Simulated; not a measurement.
We look at the formation energy of CaCl (rock salt, Fm-3m) from the elements. Reaction: Ca (fcc) + 1/2 Cl2 (gas) → CaCl (rock salt). A negative value means that the right-hand side lies lower. The value is per atom of the solid.

CaCl (rock salt, Fm-3m), 2 atoms in the cell; this is a structure built by hand that this text hasn't matched to a measured one; metallic (partly filled levels) with PBE, k-point mesh 10×10×10 on the run's own vectors.
```xyz
2
Lattice="0.0000 2.9063 2.9063 2.9063 0.0000 2.9063 2.9063 2.9063 0.0000" Properties=species:S:1:pos:R:3 pbc="T T T"
Ca     0.0000     0.0000     0.0000
Cl     2.9063     2.9063     2.9063
```

Ca (fcc, Fm-3m), 1 atom in the cell, k-point mesh 18×18×18 on the run's own vectors. Conventional cell: a = b = c = 5.526 Å, α = β = γ = 90.00°.

An isolated Cl2 molecule (singlet) in a box of 11 × 11 × 14 Å.

Computed with an electronic-structure code (plane waves, PAW), the program's default PAW set, cutoff 420 eV, 500 eV for r2SCAN. The structures are at rest with PBE; other levels are single points on them. Neutral cells; Fermi-Dirac smearing of at most 0.10 eV in the solids, energies taken to zero width. The lattices are those relaxed with PBE, so at other levels the solids can be strained, which adds to the spread. A dispersion term (D3(BJ), or D4 for r2SCAN) was computed beside these levels and is taken off wherever the name lacks it. No zero-point or thermal terms.

What value does r2SCAN give?

-1.62 eV/atom, for Ca (fcc) + 1/2 Cl2 (gas) → CaCl (rock salt).

What do the other levels give, and how wide is the spread?


```tsv
Functional	value (eV/atom)	less r2SCAN
PBE	-1.44	0.18
```

The levels span 0.18 eV/atom, from r2SCAN (-1.62) to PBE (-1.44).

The program is a first-principles code.
